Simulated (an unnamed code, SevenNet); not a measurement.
**Bulk modulus B0 of antifluorite Na2S at several levels of theory**

No measured value is used here.

```csv
level (code),value (GPa),cell (Å³/atom)
SevenNet-l3i5 (SevenNet),27.7,23.67
LDA (unnamed code),33.6,21.68
PBE (unnamed code),28.1,23.61
r²SCAN (unnamed code),30.7,23.01
HSE06 (unnamed code),30.0,23.13
PBE0 (unnamed code),30.2,23.11
```

Each level is taken at its own relaxed cell. Cutoffs and k meshes differ between the levels. The unnamed code's density-functional and Hartree–Fock values are scalar-relativistic unless marked +SOC, with PAW data made under PBE.

Machine-learned potentials (SevenNet-l3i5) are trained on DFT data, which may include these solids.

The unnamed code is a first-principles code.
